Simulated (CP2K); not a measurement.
Input and output of a self-consistent single point for BaMg2Sb2 (P-3m1, 5 atoms in the cell) (CP2K).

Method of the run: PBEsol, GPW, DZVP-MOLOPT-SR-GTH basis, GTH-PBE potentials (GTH_POTENTIALS) in CP2K.

```yaml
crystal:
  lattice:
    - [4.79854, 0.00000, 0.00000]
    - [-2.39927, 4.15566, 0.00000]
    - [0.00000, 0.00000, 8.20590]
  atoms:
    - { symbol: Ba, position: [0.00000, 0.00000, 0.00000] }
    - { symbol: Mg, position: [0.66667, 0.33333, 0.37666] }
    - { symbol: Mg, position: [0.33333, 0.66667, 0.62334] }
    - { symbol: Sb, position: [0.66667, 0.33333, 0.73051] }
    - { symbol: Sb, position: [0.33333, 0.66667, 0.26949] }
```

Reference input (self-consistent single point, DFT LDA (Pade form), GPW, DZVP-MOLOPT-SR-GTH basis, GTH-PADE potentials (GTH_POTENTIALS)): CUTOFF = 1000 Ry; REL_CUTOFF = 60 Ry; KPOINTS/SCHEME = MONKHORST-PACK 6 6 3; GAMMA_CENTERED = T; XC_FUNCTIONAL = PADE; Ba/BASIS_SET = DZVP-MOLOPT-SR-GTH-q10; Ba/POTENTIAL = GTH-PADE-q10; Mg/BASIS_SET = DZVP-MOLOPT-SR-GTH-q10; Mg/POTENTIAL = GTH-PADE-q10; Sb/BASIS_SET = DZVP-MOLOPT-SR-GTH-q5; Sb/POTENTIAL = GTH-PADE-q5; METHOD = GPW. This run's input differs from it in these lines:

```diff
@@ -40,3 +40,6 @@
     &XC
-      &XC_FUNCTIONAL PADE
+      &XC_FUNCTIONAL
+        &PBE
+          PARAMETRIZATION PBESOL
+        &END PBE
       &END XC_FUNCTIONAL
@@ -74,3 +77,3 @@
       BASIS_SET DZVP-MOLOPT-SR-GTH-q10
-      POTENTIAL GTH-PADE-q10
+      POTENTIAL GTH-PBE-q10
     &END KIND
@@ -78,3 +81,3 @@
       BASIS_SET DZVP-MOLOPT-SR-GTH-q10
-      POTENTIAL GTH-PADE-q10
+      POTENTIAL GTH-PBE-q10
     &END KIND
@@ -82,3 +85,3 @@
       BASIS_SET DZVP-MOLOPT-SR-GTH-q5
-      POTENTIAL GTH-PADE-q5
+      POTENTIAL GTH-PBE-q5
     &END KIND
```

Output (repeated stretches shortened):

```
 SCF WAVEFUNCTION OPTIMIZATION

  Step     Update method      Time    Convergence         Total energy    Change
     1 NoMix/Diag. 0.40E+00      -     1.80299490      -163.3223604939 -1.63E+02
     2 Broy./Diag. 0.40E+00      -     0.02933422      -162.9763355551  3.46E-01
     3 Broy./Diag. 0.40E+00      -     0.12491630      -162.7705618319  2.06E-01
     4 Broy./Diag. 0.40E+00      -     0.00770444      -162.8193425704 -4.88E-02
     5 Broy./Diag. 0.40E+00      -     0.00340221      -162.8922506901 -7.29E-02
     6 Broy./Diag. 0.40E+00      -     0.00220243      -162.8783790931  1.39E-02
   [... 7 lines left out ...]
    14 Broy./Diag. 0.40E+00      -     0.00000493      -162.8686964772  2.40E-05
    15 Broy./Diag. 0.40E+00      -     0.00000606      -162.8686400377  5.64E-05
    16 Broy./Diag. 0.40E+00      -     0.00000122      -162.8686129226  2.71E-05
    17 Broy./Diag. 0.40E+00      -     0.00000075      -162.8686047410  8.18E-06
  *** SCF run converged in    17 steps ***

  Overlap energy of the core charge distribution:               0.00000000000000
  Self energy of the core charge distribution:               -368.83952495609293
  Core Hamiltonian energy:                                    101.49100516120100
  Hartree energy:                                             127.87253628343827
  Exchange-correlation energy:                                -23.39262122958250

  Total energy:                                              -162.86860474103614

 ENERGY| Total FORCE_EVAL ( QS ) energy [hartree]           -162.868603252613838

 FORCES| Atomic forces [hartree/bohr]
 FORCES|   Atom     x               y               z               |f|
 FORCES|      1 -1.34315503E-12 -1.18473087E-09  2.32641264E-08   2.32942732E-08
   [... lines left out ...]

 STRESS| Analytical stress tensor [bar]
 STRESS|                        x                   y                   z
 STRESS|      x        4.90838514942E+03  -2.41896036512E+02   9.46119406947E+00
 STRESS|      y       -2.41896036512E+02   4.62913264246E+03  -5.38270402257E+00
 STRESS|      z        9.46119406947E+00  -5.38270402257E+00   2.92224245007E+03
 STRESS| 1/3 Trace                                             4.15325341398E+03
```

The run converged in 17 iterations. Against the reference run the pressure goes from -1.56 to 0.42 GPa, the largest force goes from 0.323 to 0.702 eV/Å and the gap on the mesh goes from 0.983 to 0.920 eV.

The starting cell comes from a database of computed structures (which also holds hypothetical and non-ambient phases and stackings), without a prior relaxation at this level. Spin-orbit coupling is off. Values carry the incompleteness of an atom-centred basis. The potentials were made for another functional than the one used. In this trigonal crystal the stress should have xx = yy and xy = 0, so the departures from that in the output are numerical error. The changes in force and pressure mix the new functional with the new potentials and with basis and grid errors, and shouldn't be read as the effect of the functional alone.

Cost on one core of a shared machine: roughly 50 s.
